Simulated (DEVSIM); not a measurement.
Structure: Pt/ZrO2/SiO2/n-Si capacitor, at 300 K.

```tsv
layer (left to right)	material	thickness (nm)	Nd (cm⁻³)
1	ZrO2	3.10	-
2	SiO2	0.520	-
3	Si	2500	5.4e16
```

Metal gate on the left, work function 5.6 eV. Fixed charge at the semiconductor interface 6.2e11 cm⁻² (in units of +e); interface traps 3.8e12 cm⁻² eV⁻¹, uniform in energy, neutral level at 0.7 of the gap above the valence band.

Constants are typed, rounded textbook-type inputs, not results; the design itself was drawn at random and stands for no fabricated device. Values at 300 K.

```
parameter      ZrO2  SiO2       Si
-------------  ----  ----  -------
gap (eV)        5.7     9    1.124
affinity (eV)   2.6   0.9     4.05
permittivity     25   3.9     11.7
Nc (cm⁻³)         -     -  2.86e19
Nv (cm⁻³)         -     -   3.1e19
```

DEVSIM, 1D Poisson equation in equilibrium, Boltzmann statistics, complete ionisation; no quantum confinement or tunnelling. Metal contacts follow the ideal Schottky-Mott rule: no Fermi-level pinning, no interface dipoles.

Problem. Tabulate band edges, carrier densities and field at 0.7 V on the gate.

Solution. Energies count from the Fermi level of the right contact; mesh points crowd at the junctions.

| x (μm) | Ec (eV) | Ev (eV) | n (cm⁻³) | p (cm⁻³) | field (V/cm) |
|---|---|---|---|---|---|
| 0.000 | 2.300 | -3.400 | < 1e2 | < 1e2 | -200000 |
| 0.0009558 | 2.281 | -3.419 | < 1e2 | < 1e2 | -200000 |
| 0.002049 | 2.260 | -3.440 | < 1e2 | < 1e2 | -200000 |
| 0.003020 | 2.241 | -3.459 | < 1e2 | < 1e2 | -200000 |
| 0.003701 | 0.722 | -0.402 | 2.1e7 | 5.5e12 | -94000 |
| 0.005077 | 0.709 | -0.415 | 3.5e7 | 3.4e12 | -93000 |
| 0.007973 | 0.683 | -0.441 | 9.7e7 | 1.2e12 | -91000 |
| 0.01718 | 0.603 | -0.521 | 2.2e9 | 5.4e10 | -83000 |
| 0.03348 | 0.478 | -0.646 | 2.7e11 | 4.4e8 | -70000 |
| 0.07007 | 0.279 | -0.845 | 5.8e14 | 200000 | -39000 |
| 0.1449 | 0.166 | -0.958 | 4.7e16 | 2500 | -1900 |
| 0.3828 | 0.162 | -0.962 | 5.4e16 | 2200 | ≈ 0 |
| 0.8037 | 0.162 | -0.962 | 5.4e16 | 2200 | ≈ 0 |
| 1.551 | 0.162 | -0.962 | 5.4e16 | 2200 | ≈ 0 |
| 2.159 | 0.162 | -0.962 | 5.4e16 | 2200 | ≈ 0 |
| 2.341 | 0.162 | -0.962 | 5.4e16 | 2200 | ≈ 0 |
| 2.427 | 0.162 | -0.962 | 5.4e16 | 2200 | ≈ 0 |
| 2.468 | 0.162 | -0.962 | 5.4e16 | 2200 | ≈ 0 |
| 2.491 | 0.162 | -0.962 | 5.4e16 | 2200 | ≈ 0 |
| 2.498 | 0.162 | -0.962 | 5.4e16 | 2200 | ≈ 0 |
| 2.502 | 0.162 | -0.962 | 5.4e16 | 2200 | ≈ 0 |
| 2.504 | 0.162 | -0.962 | 5.4e16 | 2200 | ≈ 0 |
